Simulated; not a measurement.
Results of RPBE (plane waves, PAW) for rock-salt LaN.

Numerical settings: plane-wave cutoff 520 eV, 12×12×12 k mesh, Fermi–Dirac smearing 0.01 eV, scalar-relativistic PAW data made under PBE.

The volume scan:

```csv
V (Å³/atom),E − E_lowest (meV/atom)
17.964,27.55
18.346,11.88
18.728,2.92
19.110,0.00
19.493,2.64
19.875,10.28
20.257,22.43
```

Question: Fit the third-order Birch–Murnaghan equation and give B0 and B′.

Answer: V0 = 19.113 Å³/atom, B0 = 115 GPa, B′ = 3.9 (fit to the energies at full precision).

Spin–orbit coupling is not included.
